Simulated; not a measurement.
**C54 TiSi2 (0 0 1) on Si0.5Ge0.5, ordered in pairs of (001) planes (1 1 1) (film strained to the substrate, started from cuts of the bulks and a machine-learned relaxation; slabs Ge20Si20 and Si48Ti24)**

A periodic stack without vacuum, C54 TiSi2 (0 0 1) on Si0.5Ge0.5, ordered in pairs of (001) planes (1 1 1) (film strained to the substrate, started from cuts of the bulks and a machine-learned relaxation; slabs Ge20Si20 and Si48Ti24): substrate slab Ge20Si20, film Si48Ti24, surface cells [[0, -1], [2, -1]] and [[0, -1], [3, 1]], film strained by -4.8 and -4.2 %, outermost planes GeSi/GeSi and SiTi/SiTi as cut, which need not be the usual terminations; both slabs keep their bulk formulas.

The start was prepared with a machine-learned potential, and the result is one local minimum, with the in-plane cell held and forces under 0.04 eV/Å; the film can end far from its bulk form.

Computed with PBE (plane waves to 420 eV, PAW). Spin–orbit coupling is left out; the runs are not spin-polarised; PBE gaps are too small against experiment. Its k-point mesh 4×4×1, Fermi–Dirac width 0.05 eV.

* **interface area**: 54.4 Å²
* **period**: 34.00 Å
* **heights between the nearest atoms of the two slabs at the two interfaces**: 2.32 and 2.30 Å
* **Ge–Ti contacts across the interfaces within 1.22 times the sum of covalent radii**: 6, mean 2.94 Å
* **Ge–Si contacts across the interfaces within 1.22 times the sum of covalent radii**: 2, mean 2.60 Å
* **Si–Si contacts across the interfaces within 1.22 times the sum of covalent radii**: 2, mean 2.41 Å
* **Si–Ti contacts across the interfaces within 1.22 times the sum of covalent radii**: 2, mean 2.63 Å
* **estimate of the barrier**: withheld, since the Fermi level falls at or inside a band of the host, which a slab this thin can't settle

```
Ti6Ge5Si17
1.0
    7.92199    -0.00075     0.06612
    3.95625     6.86177     0.16238
   -2.02500     3.50824    34.05825
Ge Si Ti
20 68 24
Cartesian
  7.79454   0.69529   2.04266
  5.76974   4.05628   2.05663
  3.57493   2.98798   1.23791
  9.69006   6.43767   1.37760
  7.70458   5.23999   5.41602
  1.78346   1.81568   5.32769
 -0.21048   0.64108   4.47554
  5.68407   4.05177   4.57930
  3.74377   2.87512   8.56233
  9.69139   6.30289   8.69408
  7.63568   5.15831   7.90052
  1.70068   1.72663   7.78957
  3.71996   7.41064  11.95166
  5.66019   3.97415  11.86950
  3.66916   2.78782  11.02550
  9.62226   6.22036  11.17975
  7.62661   5.01272  15.20088
  1.87246   1.58733  15.11190
  3.61931   7.39558  14.47877
  5.56305   3.90012  14.35470
  9.64403   4.18227   2.32290
  3.77674   0.70671   2.14260
  5.86690   6.39788   1.39221
  7.83633   3.04888   1.29052
  5.72228   1.76065   5.37403
  3.73059   5.21273   5.43192
  1.79686   4.12550   4.60565
  3.77439   0.69500   4.52366
  5.64724   6.28782   8.70509
  7.63615   2.85453   8.66906
  5.73531   1.74473   7.76318
  3.75304   5.17708   7.80774
  1.68030   3.90310  11.84359
  7.60558   7.33789  11.91177
  5.67098   6.26024  11.07837
  7.65090   2.84146  11.05930
  5.52831   1.56649  15.13152
  3.54293   5.05226  15.15119
  1.67181   3.88508  14.22945
  7.69313   7.27106  14.25988
  0.02283   3.43466  24.10393
  3.98167   5.72180  24.17172
  7.93953   8.00925  24.25832
  5.37419   3.43302  24.14751
  1.41135   5.71914  24.15937
  5.36967   8.01444  24.22858
  3.44448   4.65848  17.53185
  7.38595   6.93447  17.76972
 -0.49835   2.42090  17.59529
  6.01416   4.71179  17.69055
  2.04396   7.06601  17.65893
  2.07818   2.44296  17.53976
  4.03895   3.49961  19.76751
  7.98578   5.81260  19.87326
  4.01253   8.08604  19.84968
  1.43705   3.53028  19.75553
  5.40702   5.80845  19.82882
  9.37199   8.08183  19.90578
  7.38055   4.62193  22.03245
  3.40575   6.89809  22.00992
  7.36580   9.19886  22.09155
  2.02690   4.62139  21.95173
  5.97822   6.91300  22.04378
  9.93292   9.18429  22.13411
 -0.04239   3.31714  32.90447
  3.88232   5.56083  32.81685
  7.88117   7.90034  32.87114
  5.30563   3.24014  32.80283
  1.31781   5.52732  32.86944
  5.31463   7.76040  32.96948
  3.37345   4.53788  26.31983
  7.33571   6.82438  26.39493
  3.37153   9.11156  26.41576
  5.94518   4.53867  26.34576
  1.98398   6.82024  26.35809
  5.94227   9.11499  26.42967
  3.93690   3.34989  28.45885
  7.90429   5.63232  28.56019
  3.94736   7.93679  28.57952
  1.36666   3.34727  28.47675
  5.33977   5.64752  28.52574
  1.37366   7.91962  28.53980
 -0.64337   4.46765  30.66574
  3.34064   6.74439  30.72832
  7.28697   9.01750  30.76968
  1.95691   4.44416  30.65849
  5.90086   6.74936  30.76099
  1.94895   9.02207  30.75362
  2.69841   3.43619  24.11943
  6.65652   5.72416  24.20325
  2.69629   8.00576  24.21737
  0.75353   4.71589  17.52912
  4.74185   7.00943  17.56087
  4.76825   2.40520  17.48859
  6.69622   3.52000  19.84348
  2.74487   5.78633  19.76922
  6.68388   8.10642  19.88761
  4.69870   4.61655  21.98502
  8.65469   6.90790  22.07326
  4.69040   9.19562  22.06803
  2.64443   3.26142  32.86975
  6.55118   5.55932  33.01835
  2.60150   7.81790  33.00689
  0.69869   4.53556  26.30680
  4.65784   6.82793  26.37123
  8.61906   9.10918  26.45173
 -1.30414   3.35447  28.43989
  2.65993   5.63725  28.51552
  6.61752   7.92227  28.57958
  4.62307   4.44551  30.65449
  0.66664   6.72702  30.69224
  4.60971   9.04204  30.83447
```
